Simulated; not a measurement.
```
CELL_PARAMETERS angstrom
      4.07074     0.00000     0.00000
      0.00000     4.07074     0.00000
      0.00000     0.00000    33.85752
ATOMIC_POSITIONS crystal
  Ba 0.00000 0.00000 0.06546
  O  0.50000 0.50000 0.05754
  Sn 0.50000 0.50000 0.12812
  O  0.50000 0.00000 0.12386
  O  0.00000 0.50000 0.12386
  Ba 0.00000 0.00000 0.19212
  O  0.50000 0.50000 0.19122
  Sn 0.50000 0.50000 0.25489
  O  0.50000 0.00000 0.25489
  O  0.00000 0.50000 0.25489
  Ba 0.00000 0.00000 0.31765
  O  0.50000 0.50000 0.31856
  Sn 0.50000 0.50000 0.38166
  O  0.50000 0.00000 0.38592
  O  0.00000 0.50000 0.38592
  Ba 0.00000 0.00000 0.44432
  O  0.50000 0.50000 0.45223
  Sn 0.50000 0.50000 0.51280
  O  0.50000 0.00000 0.52180
  O  0.00000 0.50000 0.52180
  La 0.00000 0.00000 0.57576
  O  0.50000 0.50000 0.57421
  Sc 0.50000 0.50000 0.63476
  O  0.50000 0.00000 0.63514
  O  0.00000 0.50000 0.63514
  La 0.00000 0.00000 0.69488
  O  0.50000 0.50000 0.69473
  Sc 0.50000 0.50000 0.75489
  O  0.50000 0.00000 0.75489
  O  0.00000 0.50000 0.75489
  La 0.00000 0.00000 0.81489
  O  0.50000 0.50000 0.81505
  Sc 0.50000 0.50000 0.87502
  O  0.50000 0.00000 0.87464
  O  0.00000 0.50000 0.87464
  La 0.00000 0.00000 0.93402
  O  0.50000 0.50000 0.93556
  Sn 0.50000 0.50000 0.99698
  O  0.50000 0.00000 0.98797
  O  0.00000 0.50000 0.98797
```

Method: PBE (plane waves to 420 eV, PAW). No spin–orbit coupling. Its k-point mesh 9×9×1, Fermi–Dirac width 0.05 eV.

### Question
This cell holds two materials in layers. Name them, and give its gap.

### Answer
A (001) superlattice of 4 unit cells of BaSnO3 and 4 of LaScO3 (both in the cubic perovskite type), in-plane lattice that of LaScO3; the last plane of LaScO3 is replaced by that of BaSnO3, so both interfaces are alike; the cell holds Ba4O24Sn5La4Sc3 (LaScO3 held in this type, which need not be the stable form; untilted and non-polar, as the cell's symmetry holds it, where a distortion can lie lower).
The strain of bulk BaSnO3 held on this lattice, in plane and along the normal is -2.52 %, then +1.70 %, the PBE gap of the superlattice by band count comes out as none or nearly none, so that it is metallic (Sn⁴⁺ in the place of Sc³⁺ leaves the cell with an odd number of electrons, so the extra electron dopes the conduction band; this comes from the interfaces' make-up and says nothing of the gaps of the two bulk materials) and the band offsets comes out as not given, since the middle of a layer isn't like its bulk (the averaged potential bends, or planes rumple or pair).
